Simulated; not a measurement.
InP (zinc blende, F-43m); conventional cell a = 5.9595 Å, b = 5.9595 Å, c = 5.9595 Å, α = 90.00°, β = 90.00°, γ = 90.00°.

Dynamical quadrupoles are not included in the interpolation of the phonons between the solved wave vectors.

Q: By how much do the lattice constants and the volume change from 300 K to 800 K (quasi-harmonic approximation, PBE density-functional theory (plane waves, PAW)), and how far does the bulk modulus soften?

A: a by 0.36 %, the volume by 1.07 %; B_T goes from 56.8 to 52.2 GPa. No phase change or melting is allowed for: the numbers belong to this structure as given.

The program is an electronic-structure code.
